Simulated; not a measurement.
A structure of SrTiO3/NaNbO3 cubic perovskite (001) superlattice Na4Nb3Sr4Ti5O24 on NaNbO3, with like interfaces (NaNbO3 held in this type, which need not be the stable form; untilted and non-polar, as the cell's symmetry holds it, where a distortion can lie lower) off equilibrium:

```xyz
40
Lattice="3.9762 0.0000 0.0000 0.0000 3.9762 0.0000 0.0000 0.0000 31.2787" Properties=species:S:1:pos:R:3 pbc="T T T"
Sr     0.0000     0.0000     1.9291
O      1.9881     1.9881     1.9291
Ti     1.9881     1.9881     3.8582
O      1.9881     0.0000     3.8582
O      0.0000     1.9881     3.8582
Sr     0.0000     0.0000     5.7873
O      1.9881     1.9881     5.7873
Ti     1.9881     1.9881     7.7164
O      1.9881     0.0000     7.7164
O      0.0000     1.9881     7.7164
Sr     0.0000     0.0000     9.6456
O      1.9881     1.9881     9.6456
Ti     1.9881     1.9881    11.5747
O      1.9881     0.0000    11.5747
O      0.0000     1.9881    11.5747
Sr     0.0000     0.0000    13.5038
O      1.9881     1.9881    13.5038
Ti     1.9881     1.9881    15.4329
O      1.9881     0.0000    15.4329
O      0.0000     1.9881    15.4329
Na     0.0000     0.0000    17.3915
O      1.9881     1.9881    17.3915
Nb     1.9881     1.9881    19.3796
O      1.9881     0.0000    19.3796
O      0.0000     1.9881    19.3796
Na     0.0000     0.0000    21.3677
O      1.9881     1.9881    21.3677
Nb     1.9881     1.9881    23.3558
O      1.9881     0.0000    23.3558
O      0.0000     1.9881    23.3558
Na     0.0000     0.0000    25.3439
O      1.9881     1.9881    25.3439
Nb     1.9881     1.9881    27.3320
O      1.9881     0.0000    27.3320
O      0.0000     1.9881    27.3320
Na     0.0000     0.0000    29.3201
O      1.9881     1.9881    29.3201
Ti     1.9881     1.9881     0.0000
O      1.9881     0.0000     0.0000
O      0.0000     1.9881     0.0000
```

These are PBE (plane waves to 420 eV, PAW) values and carry that method's errors. Scalar-relativistic, without spin–orbit coupling; the runs are not spin-polarised. Its k-point mesh 9×9×1, Fermi–Dirac width 0.05 eV.

Question: What forces act on the atoms (eV/Å, in the order given), and what is the pressure?

Answer: 
| atom | Fx | Fy | Fz |
|---|---|---|---|
| Sr1 | 0.000 | 0.000 | -0.345 |
| O2 | 0.000 | 0.000 | 0.304 |
| Ti3 | 0.000 | 0.000 | -0.182 |
| O4 | 0.000 | 0.000 | 0.055 |
| O5 | 0.000 | 0.000 | 0.055 |
| Sr6 | 0.000 | 0.000 | -0.020 |
| O7 | 0.000 | 0.000 | 0.052 |
| Ti8 | 0.000 | 0.000 | 0.000 |
| O9 | 0.000 | 0.000 | 0.000 |
| O10 | 0.000 | 0.000 | 0.000 |
| Sr11 | 0.000 | 0.000 | 0.020 |
| O12 | 0.000 | 0.000 | -0.052 |
| Ti13 | 0.000 | 0.000 | 0.182 |
| O14 | 0.000 | 0.000 | -0.055 |
| O15 | 0.000 | 0.000 | -0.055 |
| Sr16 | 0.000 | 0.000 | 0.345 |
| O17 | 0.000 | 0.000 | -0.304 |
| Ti18 | 0.000 | 0.000 | 1.379 |
| O19 | 0.000 | 0.000 | -0.408 |
| O20 | 0.000 | 0.000 | -0.408 |
| Na21 | 0.000 | 0.000 | -0.164 |
| O22 | 0.000 | 0.000 | 0.544 |
| Nb23 | 0.000 | 0.000 | -1.048 |
| O24 | 0.000 | 0.000 | 0.148 |
| O25 | 0.000 | 0.000 | 0.148 |
| Na26 | 0.000 | 0.000 | -0.028 |
| O27 | 0.000 | 0.000 | 0.257 |
| Nb28 | 0.000 | 0.000 | 0.000 |
| O29 | 0.000 | 0.000 | 0.000 |
| O30 | 0.000 | 0.000 | 0.000 |
| Na31 | 0.000 | 0.000 | 0.028 |
| O32 | 0.000 | 0.000 | -0.257 |
| Nb33 | 0.000 | 0.000 | 1.048 |
| O34 | 0.000 | 0.000 | -0.148 |
| O35 | 0.000 | 0.000 | -0.148 |
| Na36 | 0.000 | 0.000 | 0.164 |
| O37 | 0.000 | 0.000 | -0.544 |
| Ti38 | 0.000 | 0.000 | -1.379 |
| O39 | 0.000 | 0.000 | 0.408 |
| O40 | 0.000 | 0.000 | 0.408 |

Pressure: -0.75 GPa.
